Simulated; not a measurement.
KBr, thickness series

Consider KBr in the rock salt structure (space group Fm-3m, No. 225).

```
KBr
1.0
    0.00000     3.35276     3.35276
    3.35276     0.00000     3.35276
    3.35276     3.35276     0.00000
K Br
1 1
Direct
  0.00000   0.00000   0.00000
  0.50000   0.50000   0.50000
```

Cartesian axes are those of the cell as printed.

Free-standing slabs (2 atom(s) a layer) normal to the z axis with 15 Å of vacuum; in-plane cell held at bulk.

Levels (PAW): PBE (420 eV, no spin-orbit coupling); PBEsol (420 eV, no spin-orbit coupling).

The base cell above is that of PBE; each level relaxes its own structures.

```
case      band gap, PBE  band gap, PBEsol
--------  -------------  ----------------
1 layer         4.18 eV                 ?
2 layers        4.37 eV           4.47 eV
3 layers        4.32 eV                 ?
4 layers        4.32 eV           4.40 eV
5 layers        4.32 eV           4.39 eV
6 layers        4.31 eV                 ?
7 layers        4.31 eV           4.37 eV
```

**Question.** Some entries are withheld; estimate them.

**Answer.** 
- 1 layer, band gap, PBEsol: 4.38 eV
- 3 layers, band gap, PBEsol: 4.41 eV
- 6 layers, band gap, PBEsol: 4.38 eV

PBE lies below PBEsol in every row, by 0.06 eV to 0.19 eV. They disagree on the order of 7 layers and 1 layer.

Whether these cells are dynamically stable was not tested.
